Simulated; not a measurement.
The reference is an 8-atom supercell of BeTe in the zinc blende structure (space group F-43m, No. 216; a = 5.657 Å) at its relaxed geometry.

All numbers come from r2SCAN, PAW, 500 eV (spin-orbit coupling left out).

One neutral defect a cell, atoms relaxed at fixed cell.

One change was made to it. Results:

```csv
quantity,base,after
largest displacement of a host atom from its site in the perfect cell,–,0.52 Å
pressure,0.0 GPa,3.5 GPa
```

**Question.** Which of these changes matches the shifts?
A. H interstitial (started 2.45 Å from the nearest host atom), symmetric start
B. Li interstitial (started 2.31 Å from the nearest host atom)
C. Be interstitial (started 2.45 Å from the nearest host atom)
D. W on a Te site, symmetric start
E. Be on a Te site (antisite), symmetric start

**Answer.** C, Be interstitial (started 2.45 Å from the nearest host atom). For comparison, the largest displacement of a host atom from its site in the perfect cell in the other runs: Be on a Te site (antisite), symmetric start gives 0.00 Å; H interstitial (started 2.45 Å from the nearest host atom), symmetric start gives 0.01 Å; Li interstitial (started 2.31 Å from the nearest host atom) gives 0.08 Å; W on a Te site, symmetric start gives 0.04 Å.

The magnetic state is the one reached from the starting moments; the real material's order can differ, and small cells can't hold many antiferromagnetic ones. The cell is small, so the values are those of an ordered compound at a high defect concentration; dilute-limit values will differ. A case with no gap was solved on a k-mesh chosen for an insulator, which is coarse for it. Defects with a symmetric start kept the site's symmetry and may sit on a saddle; the others started slightly shaken. Starting moments died away, wholly or in part, for Be interstitial (started 2.45 Å from the nearest host atom) and Li interstitial (started 2.31 Å from the nearest host atom); another magnetic solution may exist.
